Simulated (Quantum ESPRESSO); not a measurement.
# A self-consistent single point of HfMg6Ti (Amm2, 8 atoms in the cell) with Quantum ESPRESSO

Level of theory: PBEsol, SSSP 1.1.2 efficiency (PBE) pseudopotentials (plane waves; Quantum ESPRESSO).

Input:

```fortran
&control
    calculation = 'scf'
    prefix = 'hfmg6ti'
    outdir = './tmp'
    pseudo_dir = './'
    tprnfor = .true.
    tstress = .true.
/
&system
    ibrav = 0
    nat = 8
    ntyp = 3
    ecutwfc = 60
    ecutrho = 480
    occupations = 'smearing'
    smearing = 'gaussian'
    degauss = 0.0099958
    nspin = 2
    starting_magnetization(3) = 0.083
    input_dft = 'pbesol'
/
&electrons
    conv_thr = 1.0d-9
    mixing_beta = 0.3
/
ATOMIC_SPECIES
Mg    24.3050  Mg.pbe-n-kjpaw_psl.0.3.0.UPF
Hf   178.4900  Hf-sp.oncvpsp.upf
Ti    47.8670  ti_pbe_v1.4.uspp.F.UPF
CELL_PARAMETERS angstrom
   4.9715500000     0.0000000000     0.0000000000
   0.0000000000     3.1328100000     5.6013400000
   0.0000000000    -3.1328100000     5.6013400000
ATOMIC_POSITIONS angstrom
Mg    0.0000000000    1.5248012832    6.5037158740
Mg    0.0000000000   -1.5248012832    6.5037158740
Mg    0.0000000000    0.0000000000    3.7200739476
Mg    2.4857750000    1.6206026130    4.7130795028
Mg    2.4857750000   -1.6206026130    4.7130795028
Mg    2.4857750000    0.0000000000    1.8695032384
Hf    2.4857750000    0.0000000000    7.6178224000
Ti    0.0000000000    0.0000000000    9.1698416872
K_POINTS automatic
5 4 4  0 0 0
```

Log, with long lists cut:

```
     file Mg.pbe-n-kjpaw_psl.0.3.0.UPF: wavefunction(s)  3S renormalized

     Message from routine setup:
     using ibrav=0 with symmetry is DISCOURAGED, use correct ibrav instead
     G-vector sticks info
     --------------------
     sticks:   dense  smooth     PW     G-vecs:    dense   smooth      PW
     Sum        4349    2173    619               209225    73847   11057

     bravais-lattice index     =            0
     lattice parameter (alat)  =       9.3949  a.u.
     unit-cell volume          =    1177.4552 (a.u.)^3
     number of atoms/cell      =            8
     number of atomic types    =            3
     number of electrons       =        36.00
     number of Kohn-Sham states=           22
     kinetic-energy cutoff     =      60.0000  Ry
     charge density cutoff     =     480.0000  Ry
     scf convergence threshold =      1.0E-09
     mixing beta               =       0.3000
     number of iterations used =            8  plain     mixing
     Exchange-correlation= PBESOL
                           (   1   4  10   8   0   0   0)

     crystal axes: (cart. coord. in units of alat)
               a(1) = (   1.000000   0.000000   0.000000 )
               a(2) = (   0.000000   0.630148   1.126679 )
               a(3) = (   0.000000  -0.630148   1.126679 )

     reciprocal axes: (cart. coord. in units 2 pi/alat)
               b(1) = (  1.000000  0.000000 -0.000000 )
               b(2) = ( -0.000000  0.793465  0.443782 )
               b(3) = (  0.000000 -0.793465  0.443782 )

     ./Mg.pbe-n-kjpaw_psl.0.3.0.UPF
     Pseudo is Projector augmented-wave + core cor, Zval =  2.0
     Shape of augmentation charge: PSQ
     Using radial grid of 1129 points,  4 beta functions with:
     Q(r) pseudized with 0 coefficients

     ./Hf-sp.oncvpsp.upf
     Pseudo is Norm-conserving + core correction, Zval = 12.0
     Using radial grid of 1656 points,  8 beta functions with:

   [... lines left out ...]
         2        Mg     tau(   2) = (   0.0000000  -0.3067054   1.3081868  )
         3        Mg     tau(   3) = (   0.0000000   0.0000000   0.7482725  )
         4        Mg     tau(   4) = (   0.5000000   0.3259753   0.9480101  )
         5        Mg     tau(   5) = (   0.5000000  -0.3259753   0.9480101  )
         6        Mg     tau(   6) = (   0.5000000   0.0000000   0.3760403  )
         7        Hf     tau(   7) = (   0.5000000   0.0000000   1.5322832  )
         8        Ti     tau(   8) = (   0.0000000   0.0000000   1.8444633  )

     number of k points=    21  Gaussian smearing, width (Ry)=  0.0100
                       cart. coord. in units 2pi/alat
        k(    1) = (   0.0000000   0.0000000   0.0000000), wk =   0.0125000
        k(    2) = (   0.0000000  -0.1983662   0.1109456), wk =   0.0500000
        k(    3) = (   0.0000000   0.3967325  -0.2218911), wk =   0.0250000
   [... 18 lines left out ...]

     Dense  grid:   209225 G-vectors     FFT dimensions: (  72,  90,  90)

     Smooth grid:    73847 G-vectors     FFT dimensions: (  48,  60,  60)

     Initial potential from superposition of free atoms

     starting charge      34.9926, renormalised to      36.0000

     negative rho (up, down):  6.394E-04 5.369E-04
     Self-consistent Calculation

     iteration #  1     ecut=    60.00 Ry     beta= 0.30
     Davidson diagonalization with overlap
     ethr =  1.00E-02,  avg # of iterations =  2.0

     negative rho (up, down):  2.076E-05 6.976E-05

     total energy              =    -422.40151275 Ry
     estimated scf accuracy    <      13.39124278 Ry

     total magnetization       =     0.33 Bohr mag/cell
     absolute magnetization    =     0.73 Bohr mag/cell

     iteration #  2     ecut=    60.00 Ry     beta= 0.30
     Davidson diagonalization with overlap
     ethr =  1.00E-02,  avg # of iterations =  5.9

     negative rho (up, down):  1.441E-04 1.836E-04

     total energy              =    -428.80699816 Ry
     estimated scf accuracy    <       9.59269264 Ry

     total magnetization       =     0.07 Bohr mag/cell
     absolute magnetization    =     0.10 Bohr mag/cell

     iteration #  3     ecut=    60.00 Ry     beta= 0.30
     Davidson diagonalization with overlap
     ethr =  1.00E-02,  avg # of iterations =  1.8

   [... lines left out ...]
     ethr =  2.17E-11,  avg # of iterations =  8.5

     negative rho (up, down):  3.443E-04 3.445E-04

     total energy              =    -428.06888477 Ry
     estimated scf accuracy    <          1.9E-09 Ry

     total magnetization       =    -0.00 Bohr mag/cell
     absolute magnetization    =     0.00 Bohr mag/cell

     iteration # 31     ecut=    60.00 Ry     beta= 0.30
     Davidson diagonalization with overlap
     ethr =  5.23E-12,  avg # of iterations =  9.7

     negative rho (up, down):  3.443E-04 3.445E-04

     Magnetic moment per site  (integrated on atomic sphere of radius R)
     atom   1 (R=0.251)  charge=  0.9944  magn= -0.0000
     atom   2 (R=0.251)  charge=  0.9944  magn= -0.0000
     atom   3 (R=0.251)  charge=  0.9205  magn=  0.0000
     atom   4 (R=0.251)  charge=  0.9905  magn= -0.0000
     atom   5 (R=0.251)  charge=  0.9905  magn= -0.0000
     atom   6 (R=0.251)  charge=  0.9641  magn= -0.0000
     atom   7 (R=0.243)  charge=  9.6444  magn= -0.0002
     atom   8 (R=0.243)  charge= 10.4089  magn=  0.0005
     End of self-consistent calculation

 ------ SPIN UP ------------

          k = 0.0000 0.0000 0.0000 (  9255 PWs)   bands (ev):

   -56.1183 -51.0759 -27.3966 -27.3708 -27.3172 -24.8105 -24.8019 -24.7586
    -0.9979   3.2624   3.3778   3.5042   3.7021   4.0259   4.1691   4.8890
     4.9256   5.4216   5.8613   6.4628   6.7113   6.8442

          k = 0.0000-0.1984 0.1109 (  9234 PWs)   bands (ev):

   -56.1183 -51.0759 -27.3966 -27.3708 -27.3172 -24.8106 -24.8021 -24.7586
    -0.6597   1.8433   2.7813   3.0081   4.1611   4.6999   4.7964   5.1187
     5.7135   5.7380   5.9671   6.3769   6.4509   6.8413

   [... 19 blocks of this kind left out ...]

 ------ SPIN DOWN ----------

          k = 0.0000 0.0000 0.0000 (  9255 PWs)   bands (ev):

   -56.1184 -51.0755 -27.3963 -27.3704 -27.3167 -24.8107 -24.8021 -24.7587
    -0.9980   3.2623   3.3778   3.5040   3.7021   4.0259   4.1690   4.8889
     4.9253   5.4215   5.8616   6.4627   6.7113   6.8446

          k = 0.0000-0.1984 0.1109 (  9234 PWs)   bands (ev):

   -56.1184 -51.0755 -27.3963 -27.3704 -27.3167 -24.8108 -24.8023 -24.7587
    -0.6598   1.8433   2.7813   3.0080   4.1610   4.6999   4.7964   5.1187
     5.7135   5.7378   5.9673   6.3768   6.4509   6.8413

   [... 19 blocks of this kind left out ...]

     the Fermi energy is     5.7478 ev

!    total energy              =    -428.06888480 Ry
     estimated scf accuracy    <          6.6E-10 Ry
     smearing contrib. (-TS)   =      -0.00682862 Ry
     internal energy E=F+TS    =    -428.06205618 Ry

     The total energy is F=E-TS. E is the sum of the following terms:
     one-electron contribution =    -155.10482146 Ry
     hartree contribution      =      83.53390189 Ry
     xc contribution           =     -55.51040980 Ry
     ewald contribution        =    -118.26625421 Ry
     one-center paw contrib.   =    -182.71447259 Ry

     total magnetization       =     0.00 Bohr mag/cell
     absolute magnetization    =     0.00 Bohr mag/cell

     convergence has been achieved in  31 iterations

     negative rho (up, down):  3.443E-04 3.445E-04

     Forces acting on atoms (cartesian axes, Ry/au):

     atom    1 type  1   force =     0.00000000    0.00005362   -0.00072039
     atom    2 type  1   force =     0.00000000   -0.00005362   -0.00072039
     atom    3 type  1   force =     0.00000000    0.00000000   -0.00221646
     atom    4 type  1   force =     0.00000000    0.00099956   -0.00060348
     atom    5 type  1   force =     0.00000000   -0.00099956   -0.00060348
     atom    6 type  1   force =     0.00000000    0.00000000    0.00202857
     atom    7 type  2   force =     0.00000000    0.00000000    0.01609075
     atom    8 type  3   force =     0.00000000   -0.00000000   -0.01325511

     Total force =     0.021152     Total SCF correction =     0.000017

     negative rho (up, down):  3.443E-04 3.445E-04
          total   stress  (Ry/bohr**3)                   (kbar)     P=      -16.17
  -0.00011479   0.00000000   0.00000000          -16.89        0.00        0.00
   0.00000000  -0.00007659   0.00000000            0.00      -11.27        0.00
   0.00000000   0.00000000  -0.00013847            0.00        0.00      -20.37

   JOB DONE.
```

The run converged in 31 iterations.

The starting cell comes from a database of computed structures (which also holds hypothetical and non-ambient phases and stackings), without a prior relaxation at this level. The starting moments vanished: the run ended non-magnetic.

Cost on one core of a shared machine: roughly 9 min.
